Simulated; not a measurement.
Functionals compared on NH3 on the 1x1 (111) surface of fcc Ir, one in a 2x2 cell, started at the site 'bridge Ir-Ir (span 2.7 Å)', in the program (plane waves, PAW). The structure was relaxed with PBE; the other rows are single points on it, each with its references at the same level. Cutoff 420 eV.

Slab: 20 atoms, 6.6 Å thick at the start under the adsorbate (thin: gaps and levels are the slab's own); k 6x6x1, smearing 0.1 eV, dipole-corrected; 8 atoms held, the rest relaxed; no symmetry held; no spin, no spin-orbit, no U, no dispersion correction. In the relaxation it left the bridge and ended on top of a single Ir atom, bonded through N (Ir-N 2.17 Å); all rows are for this atop site. In PBE it is, or lies within 0.03 eV of, the lowest of the starts that converged. These notes are the PBE run's. Adsorption energies are against NH3(g). A negative adsorption energy means that the adsorbate is more stable on the surface than in its reference.

| functional | adsorption energy (eV) | work function of the top face (eV) | change of the work function (eV) | rough cost of the single point |
|---|---|---|---|---|
| PBE | -0.73 | 2.59 | -2.90 | – |
| RPBE | … | … | … | around 3 core-minutes (rough) |

**Question.** Fill in the missing entries.

**Answer.** 
- RPBE, adsorption energy (eV): -0.41
- RPBE, work function of the top face (eV): 2.49
- RPBE, change of the work function (eV): -2.85

The program is a code for electronic structure.
